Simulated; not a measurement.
**Element substitutions in PtGe**

Take PtGe (space group Pnma, No. 62) as the base.

```xyz
8
Lattice="5.7718 0.0000 0.0000 0.0000 3.7130 0.0000 0.0000 0.0000 6.1288" Properties=species:S:1:pos:R:3 pbc="T T T"
Pt     5.7521     0.9283     1.1845
Pt     2.8663     0.9283     1.8799
Pt     0.0196     2.7848     4.9442
Pt     2.9055     2.7848     4.2489
Ge     1.0778     0.9283     3.5983
Ge     3.9637     0.9283     5.5948
Ge     4.6940     2.7848     2.5304
Ge     1.8081     2.7848     0.5340
```

Each row replaces one element on all its sites; cell and atoms are relaxed.

Calculations: r2SCAN, no spin-orbit coupling.

| change | density | shortest interatomic distance |
|---|---|---|
| base | 13.54 g/cm³ | 2.480 Å |
| Pt → Ni | 8.21 g/cm³ | 2.324 Å |
| Pt → Mo | 8.69 g/cm³ | 2.547 Å |
| Pt → Pd | 9.21 g/cm³ | 2.494 Å |

Whether these cells are dynamically stable was not tested. As relaxed here, MoGe is a hypothetical phase, not in the database extracts checked. Starting moments died away, wholly or in part, for Pt → Ni; another magnetic solution may exist. All final runs are without spin polarisation. MoGe changed shape or symmetry markedly on relaxing and may have left the parent's structure type.
